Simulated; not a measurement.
A relaxation of cell and atoms of Bi2Te2Se (R-3m, 5 atoms in the cell) with the program.

Method: LDA (PW92), default PAW files made with PBE (plane waves).

The change in words: atoms on their sites; basis.ecutwfc: 420 eV → 295 eV; relax: default → cell and atoms. Reference geometry:
```
Bi2Te2Se
1.0
    2.16745     1.25138    10.61733
   -2.16745     1.25138    10.61733
    0.00000    -2.50276    10.61733
Bi Te Se
2 2 1
Direct
  0.60985   0.60985   0.60985
  0.39172   0.39172   0.39172
  0.21960   0.21960   0.21960
  0.78040   0.78040   0.78040
  0.00000   0.00000   0.00000
```

Reference input (self-consistent single point, DFT, LDA (PW92), plane waves, default PAW files made with PBE): basis.ecutwfc = 420 eV; kpoints.mp_grid.grid = 3 3 3; hamiltonian.xc = lda; hamiltonian.pseudopotentials = {kind: paw} (the program's default PAW files); scf.occupations.method = fixed. This run's input differs from it in these lines:

Input:
```diff
@@ -6,3 +6,3 @@
   atoms:
-    - { symbol: Bi, position: [0.609853, 0.609853, 0.609853] }
+    - { symbol: Bi, position: [0.608283, 0.608283, 0.608283] }
     - { symbol: Bi, position: [0.391717, 0.391717, 0.391717] }
@@ -12,3 +12,3 @@
 basis:
-  ecutwfc: 420.0
+  ecutwfc: 295.0
 kpoints:
@@ -20,2 +20,4 @@
   occupations: { method: fixed }
+relax:
+  cell: {}
 output:
```

Output (repeated stretches shortened):

```
   [... SCF lines of the steps left out ...]
relax step   1: F+E_penalty+E_count = -43210.14873160 eV  Δ(F+E_penalty+E_count) = +0.000e0 eV  max|allowed force component| = 3.484e-1 eV/Å  Δτ_max = 0.0000 Å  P = -3.014 GPa  Ω = 172.785 Å³  (7 SCF iters, dr2 threshold 1.00e-7 eV, accepted)
relax step   2: F+E_penalty+E_count = -43210.52634829 eV  Δ(F+E_penalty+E_count) = -3.776e-1 eV  max|allowed force component| = 3.911e-1 eV/Å  Δτ_max = 0.0357 Å  P = +4.295 GPa  Ω = 156.905 Å³  energy of the carried Pulay correction = +4.203e-1 eV  [...]
   [... lines left out ...]
relax step  31: F+E_penalty+E_count = -43210.37190287 eV  Δ(F+E_penalty+E_count) = -3.897e-4 eV  max|allowed force component| = 1.374e-4 eV/Å  Δτ_max = 0.0006 Å  P = -0.001 GPa  Ω = 153.481 Å³  energy of the carried Pulay correction = +3.679e-4 eV  [...]
relax step  32: F+E_penalty+E_count = -43210.37405784 eV  Δ(F+E_penalty+E_count) = -2.155e-3 eV  max|allowed force component| = 1.714e-4 eV/Å  Δτ_max = 0.0000 Å  P = -0.001 GPa  Ω = 153.481 Å³  stress off target by 3.18e-2 GPa  SCF on the basis [...]
basis re-selected at this cell: Δ(F+E_penalty+E_count) = -2.155e-3 eV, ΔP = +0.000 GPa vs the last step
the relaxation is at rest under the 12 symmetry operations that the run kept from its start: a minimum is not shown …
Free energy (F): -43210.374058 eV
Internal energy: -43210.374058 eV  (E = F + TS)
E sigma→0 (E₀):  -43210.374058 eV
Fermi energy:    9.373250 eV
--- Forces (eV/Å), atoms counted from 1 ---
  atom   1  Bi    -0.00000000    -0.00000000    -0.00006239
  atom   2  Bi     0.00000000     0.00000000     0.00006239
   [... lines left out ...]
  cell:  # Å, volume = 153.4810 Å³
   [... lines left out ...]
    - { symbol: Bi, position: [0.3953315571581533, 0.3953315571581533, 0.3953315571581533] }
    - { symbol: Te, position: [0.2114090808260564, 0.2114090808260564, 0.21140908082605642] }
    - { symbol: Te, position: [0.7885909191739435, 0.7885909191739435, 0.7885909191739435] }
    - { symbol: Se, position: [2.95456478816821e-19, 2.954564788168212e-19, 2.9545654546013747e-19] }
```

The run converged. 

Summary of the result:
```
Quantity                                                                            Result
------------------------------------------------  ----------------------------------------
Free energy E − TS (on the zero of these files)                             -43210.3741 eV
Top of the valence band (on the code's own zero)                                   9.37 eV
Gap on the k-point mesh                                                            0.20 eV
Pressure                                                                          0.00 GPa
Final cell                                        a = b = c = 9.7863 Å, α = β = γ = 25.55°
Final volume per atom                                                             30.70 Å³
Relaxation steps                                                                        32
```

The starting cell comes from a database of computed structures (which also holds hypothetical and non-ambient phases and stackings), without a prior relaxation at this level. Its lattice was rescaled by up to half a per cent. Spin-orbit coupling is off. The relaxation keeps the symmetry of its start, so its end need not be a minimum. The program's pressure includes its estimate of the finite-basis (Pulay) stress. Without the estimate this run gives -4.49 GPa. The cutoff lies below the one recommended for these files, and the Pulay estimate is large here, so the final cell and the gap aren't shown to be converged: compare with a relaxation at a higher cutoff before taking them as LDA's values.

Cost on one core of a shared machine: roughly 60 s.
